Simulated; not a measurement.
Checking a run of the unnamed code on a (100) slab of Nb3Sn (cut from a parent of space group no. 223; 8 atoms in the cell). The aim is a self-consistent single point with DFT, PBEsol, plane waves, PAW files made with PBE.

The input file:

Unnamed-code input:
```yaml
# Nb3Sn
crystal:
  lattice:
    - [5.324560, 0.000000, 0.000000]
    - [0.000000, 5.324560, 0.000000]
    - [0.000000, 0.000000, 13.993400]
  atoms:
    - { symbol: Nb, position_ang: [0.013104, 2.623704, 5.094857] }
    - { symbol: Nb, position_ang: [-0.010207, 2.724482, 7.637444] }
    - { symbol: Nb, position_ang: [4.024537, 0.044966, 6.327955] }
    - { symbol: Nb, position_ang: [1.344089, -0.003110, 6.393207] }
    - { symbol: Nb, position_ang: [2.694760, 4.001524, 8.944455] }
    - { symbol: Nb, position_ang: [2.616862, 1.305880, 8.924081] }
    - { symbol: Sn, position_ang: [-0.056707, 0.025515, 8.996413] }
    - { symbol: Sn, position_ang: [2.684957, 2.588444, 6.317698] }
basis:
  ecutwfc: 30
kpoints:
  mp_grid:
    grid: [4, 4, 1]
hamiltonian:
  xc: pbesol
  pseudopotentials:
    paw: { folder: ./paw }
    kind: paw
scf:
  occupations:
    method: fermi_dirac
    width: 0.01 Ry
output:
  forces: true
  eigenvalues: true
  stress: true
```

Output, abridged:

```
WARN basis.ecutwfc = 30 eV is below the records' recommended cutoff, and the density's cutoff is lower with it unless basis.ecutrho_ratio is high enough to …
   [... lines left out ...]
Pseudopotential: Nb, paw, valence charge 13
Pseudopotential: Sn, paw, valence charge 14
Crystal: 8 atoms, lattice volume = 396.726 Å³
Basis set: ecut = 30 eV, 169 PW (Γ), exchange–correlation on 20×20×50 points (8 copies of the dense FFT grid, shifted against one another)
Bands: 64, of which v1, the nominal top of the filled ones, is band 53 counted from 1 (52 counted from 0)
Symmetry: 1 space group operations
Space group: P1 (ITA 1), of the structure as read, at distance tolerance 7.3e-5 Å
k-points: 10 of 16 (time reversal used)
PAW frozen core: Nb, regenerated for the run's functional, and the local potential with it
PAW frozen core: Sn, regenerated for the run's functional, and the local potential with it
Initial density: superposition of atomic densities (neutral atoms: chi_scale 0, normalization atom)
Initial wavefunctions: pseudopotential atomic-orbital guess
Eigensolver: davidson
Functional: x = pbesol(κ = 0.804, μ = 0.12345679012345678), c = pbesol(β = 0.046)
SCF iter   1: F=—  HF=-37126.764592 eV  |F-HF|=—  |Δ(HF+E_count)|=         —  Δρ=6.87e-1  dr2=3.57e3  ethr=3.10e-3  ⟨swp⟩=1.0  Hψ=1501  notcnv=0
all-band conjugate gradients solve this SCF's bands
preconditioner: auto → LDOS
SCF iter   2: F=—  HF=-35386.875731 eV  |F-HF|=—  |Δ(HF+E_count)|=    1.74e3  Δρ=9.63e-2  dr2=1.29e2  ethr=3.10e-3  ⟨swp⟩=11.2  Hψ=5092  notcnv=0
   [... lines left out ...]
SCF iter  10: F=—  HF=-35314.741500 eV  |F-HF|=—  |Δ(HF+E_count)|=   3.22e-6  Δρ=9.38e-5  dr2=9.20e-5  ethr=1.13e-8  ⟨swp⟩=1.1  Hψ=641  notcnv=0  defer=16
SCF iter  11: F=—  HF=-35314.741475 eV  |F-HF|=—  |Δ(HF+E_count)|=   2.51e-5  Δρ=5.15e-5  dr2=2.75e-5  ethr=1.13e-8  ⟨swp⟩=3.6  Hψ=1020  notcnv=0  defer=16
SCF iter  12: F=-35314.741464 eV  HF=-35314.741464 eV  |F-HF|=3.01e-8  |Δ(HF+E_count)|=   1.08e-5  Δρ=2.01e-6  dr2=4.50e-8  ethr=9.43e-11  ⟨swp⟩=25.2  Hψ=5909  notcnv=0
SCF 1 converged in 12 iterations: F = -35314.741464 eV  dr2 = 4.50e-8
Free energy (F): -35314.741464 eV
Internal energy: -35314.652924 eV  (E = F + TS)
E sigma→0 (E₀):  -35314.697194 eV
Entropy (-TS):   -0.088540 eV (-11.068 meV/atom)
Fermi energy:    9.956326 eV
--- Forces (eV/Å), atoms counted from 1 ---
  atom   1  Nb     5.03211758     5.84080982   -98.54860536
  atom   2  Nb     7.98092010    -1.02973855    98.85327498
  atom   3  Nb     1.29089425   -25.95875725   -47.44339208
  atom   4  Nb    -2.67260356   -19.50654982   -44.71985155
  atom   5  Nb   -11.12943966   -32.65230901    34.89189436
  atom   6  Nb    -5.14466622    32.75599896    48.88482026
  atom   7  Sn    14.13660096     4.97819132    60.60741748
  atom   8  Sn    -9.49364945    35.55634005   -52.52836430
--- Stress (GPa, compression-positive) ---
     -726.355321       3.454244      -0.646191
        3.454244    -767.525280       0.462607
       -0.646191       0.462607    -871.946444
  P = ⅓ Tr σ = -788.6090 GPa (-7886.090 kbar)
  The stress holds no Pulay correction (an occupied level lies too near the plane-wave cutoff): it is that at fixed plane waves, as pw.x and ABINIT print it
```

Problem. Can these results be used? Check the input.

Solution. The run is not sound. The fault is this: a cutoff meant in Ry typed as a bare number, read as eV. A bare number is read in the key's own unit, and eV, Ry (13.6 eV) and Ha (27.2 eV) lie far apart, so the setting ends up far from the one that was meant. To fix it, convert the value to the unit that the key expects. The run converged in 12 iterations without an error; against the sound input the free energy rises by 444 eV/atom and the largest force goes from 1.368 to 99.18 eV/Å.

An input that runs soundly differs in these lines (not the only fix; some lines may just follow from the change or write a value another way):
```diff
-basis:
-  ecutwfc: 30
```

With that input, the run converged in 9 iterations: free energy E − TS (on the zero of these files) -38865.756 eV; Fermi level (on the code's own zero) 4.13 eV; pressure averaged over the cell with its vacuum -4.52 GPa; largest force (vector length) 1.368 eV/Å (DFT, PBEsol, plane waves, PAW files made with PBE).

On the sound input: the starting cell comes from a database of computed structures (which also holds hypothetical and non-ambient phases and stackings), without a prior relaxation at this level. The slab is cut from that crystal, and its faces are unrelaxed. Its atoms were displaced at random. Spin polarisation is off. The two faces of this cut differ, and no dipole correction was used. Forces in this geometry exceed 1 eV/Å.
